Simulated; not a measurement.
Starting structure for H on the 1x1 (10-10) surface of wurtzite ZnO (cut with top plane O + Zn), one in a 2x1 cell, started at the site 'hollow O'.

Host crystal: wurtzite ZnO, with a band gap (PBE, scalar-relativistic without spin-orbit coupling).

```yaml
crystal:
  lattice:
    - [6.55898, 0.00000, 0.00000]
    - [0.00000, 5.29379, 0.00000]
    - [0.00000, 0.00000, 28.50000]
  atoms:
    - { symbol: O, position: [0.25000, 0.37743, 0.33452] }
    - { symbol: O, position: [0.75000, 0.37743, 0.33452] }
    - { symbol: Zn, position: [0.25000, 0.03125, 0.34633] }
    - { symbol: Zn, position: [0.75000, 0.03125, 0.34633] }
    - { symbol: O, position: [0.00000, 0.87215, 0.36753] }
    - { symbol: O, position: [0.50000, 0.87215, 0.36753] }
    - { symbol: Zn, position: [0.00000, 0.49479, 0.36289] }
    - { symbol: Zn, position: [0.50000, 0.49479, 0.36289] }
    - { symbol: O, position: [0.00000, 0.37176, 0.43285] }
    - { symbol: O, position: [0.50000, 0.37176, 0.43285] }
    - { symbol: Zn, position: [0.00000, 0.99599, 0.43628] }
    - { symbol: Zn, position: [0.50000, 0.99599, 0.43628] }
    - { symbol: O, position: [0.25000, 0.87015, 0.46746] }
    - { symbol: O, position: [0.75000, 0.87015, 0.46746] }
    - { symbol: Zn, position: [0.25000, 0.49048, 0.46515] }
    - { symbol: Zn, position: [0.75000, 0.49048, 0.46515] }
    - { symbol: O, position: [0.25000, 0.37015, 0.53254] }
    - { symbol: O, position: [0.75000, 0.37015, 0.53254] }
    - { symbol: Zn, position: [0.25000, 0.99048, 0.53485] }
    - { symbol: Zn, position: [0.75000, 0.99048, 0.53485] }
    - { symbol: O, position: [0.00000, 0.87176, 0.56715] }
    - { symbol: O, position: [0.50000, 0.87176, 0.56715] }
    - { symbol: Zn, position: [0.00000, 0.49599, 0.56372] }
    - { symbol: Zn, position: [0.50000, 0.49599, 0.56372] }
    - { symbol: O, position: [0.00000, 0.37215, 0.63247] }
    - { symbol: O, position: [0.50000, 0.37215, 0.63247] }
    - { symbol: Zn, position: [0.00000, 0.99479, 0.63711] }
    - { symbol: Zn, position: [0.50000, 0.99479, 0.63711] }
    - { symbol: O, position: [0.25000, 0.87743, 0.66548] }
    - { symbol: O, position: [0.75000, 0.87743, 0.66548] }
    - { symbol: Zn, position: [0.25000, 0.53125, 0.65367] }
    - { symbol: Zn, position: [0.75000, 0.53125, 0.65367] }
    - { symbol: H, position: [0.12500, 0.76302, 0.69285] }
```

The numbers are results of PBE (plane waves to 420 eV, PAW), not measurements.

Set-up: 33 atoms, 9.4 Å thick at the start under the adsorbate (thin: gaps and levels are the slab's own); mesh 3x4x1; 0.01 eV smearing; dipole correction on; 16 atoms held, the rest relaxed; no symmetry held; spin-polarised, no spin-orbit, no U, no dispersion correction. Held atoms (counted from 1): 1, 2, 3, 4, 5, 6, 7, 8, 9, 10, 11, 12, 13, 14, 15, 16.

Question: Which atoms move most when this structure relaxes, how far, and what energy is gained?

Answer: the energy falls by 1.93 eV. The run ends with a moment of 0.0 μB a cell. At the end it is bonded to O. In PBE it is, or lies within 0.03 eV of, the lowest of the starts that converged. Moves over a fifth of the largest (Å, atoms counted from 1):

```
atom    Δx    Δy    Δz
----  ----  ----  ----
H33   0.81  0.87  0.22
```

Path of the relaxation:

| step | E − E_final (eV) |
|---|---|
| 1 | 1.925 |
| 2 | 1.445 |
| 4 | 0.642 |
| 5 | 0.171 |
| 6 | 0.069 |
| 7 | 0.022 |
| 9 | 0.000 |
| 10 | 0.000 |
